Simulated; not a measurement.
# Li2Se: uniaxial strain ε_zz = −1.50 %

The reference is Li₂Se in the anti-fluorite structure (space group Fm-3m, No. 225; a = 6.006 Å). Axes: x, y, z lie along the cube axes.

One thing is altered: uniaxial strain ε_zz = −1.50 %, all other strain components held at zero; the atoms relax in the strained cell.

Method: DFT with PBE, PAW potentials and a 420 eV plane-wave cutoff, spin-orbit coupling left out. k-mesh 10×10×10 (Γ-centred); smearing 0.05 eV (Fermi–Dirac).

```json
[
 {"quantity": "volume per atom", "base": "18.06 Å³", "changed": "17.79 Å³", "shift": "-0.27 Å³"},
 {"quantity": "space group", "base": "Fm-3m (No. 225)", "changed": "I4/mmm (No. 139)", "shift": "–"},
 {"quantity": "shortest interatomic distance", "base": "2.601 Å", "changed": "2.588 Å", "shift": "-0.013 Å"},
 {"quantity": "energy relative to the base (free energy F)", "base": "0 meV/atom", "changed": "+0.9 meV/atom", "shift": "+0.9 meV/atom"},
 {"quantity": "band gap", "base": "2.98 eV", "changed": "2.90 eV", "shift": "-0.08 eV"},
 {"quantity": "gap character", "base": "–", "changed": "indirect, Γ → M", "shift": "–"},
 {"quantity": "smallest direct gap", "base": "3.38 eV", "changed": "3.41 eV", "shift": "+0.03 eV"},
 {"quantity": "electron mass", "base": "0.63 mₑ along k, 0.32 mₑ across (at X)", "changed": "0.61 mₑ along k, 0.32 mₑ across (at X)", "shift": "–"},
 {"quantity": "hole mass", "base": "–", "changed": "0.36 mₑ along z, 0.79 mₑ across (at Γ)", "shift": "–"},
 {"quantity": "valence-band top at Γ (three highest levels, from the VBM)", "base": "0.00, 0.00, 0.00 eV", "changed": "0.00, -0.05, -0.05 eV", "shift": "–"},
 {"quantity": "stress (xx, yy, zz, yz, xz, xy; compression positive)", "base": "–", "changed": "(0.28, 0.28, 1.02, 0.00, 0.00, 0.00) GPa", "shift": "–"}
]
```

Effective masses come from finite differences of ±0.01 Å⁻¹. Along k means along the line from Γ to the band edge. No phonon test of stability was made. Labels are those of the standard path for the cell's own space group.
